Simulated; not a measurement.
AlP under load (space group I-4m2), PBEsol with spin-orbit coupling, rigid bands. Condition of this run: biaxial stress xx = yy = 2 GPa (compression positive) (the target of the relaxation). Band gap 1.30 eV, N_c = 1.13e19 cm⁻³ and N_v = 2.98e19 cm⁻³ at 300 K, conductivity masses along z (a = (0.00, 2.69, 2.78) Å; b = (2.69, 0.00, 2.78) Å; c = (2.69, 2.69, 0.00) Å) of 0.266 mₑ (electrons) and 0.697 mₑ (holes). Take k_BT = 0.02585 eV.

Question: A film of it is 2 nm thick, with its normal along the direction named. Estimate the confinement energies in an infinite well.

Answer: ħ²π²/(2m t²) = 0.376 eV·nm²/(m/mₑ × t²) gives 353 meV for electrons and 135 meV for holes, so the gap would widen to about 1.79 eV. Finite barriers and nonparabolic bands lower this, and with several valleys or bands the heaviest mass along the normal sets the lowest level, not this average.

Question: What built-in voltage has an abrupt junction with N_A = 1e16 and N_D = 1e18 cm⁻³, all dopants ionised?

Answer: V_bi = E_g/e − (k_BT/e) ln(N_c N_v/(N_A N_D)) = 1.30 − 0.02585 × 10.42 = 1.03 V, for the computed gap.

Question: What thermal injection velocity √(2k_BT/πm) limits a ballistic channel along the direction named?

Answer: 1.04e7 cm/s for electrons and 6.44e6 cm/s for holes, a ratio of √(m_h/m_e) = 1.62, for dilute carriers.

Rigid bands with the computed gap; masses take one relaxation time for all states.
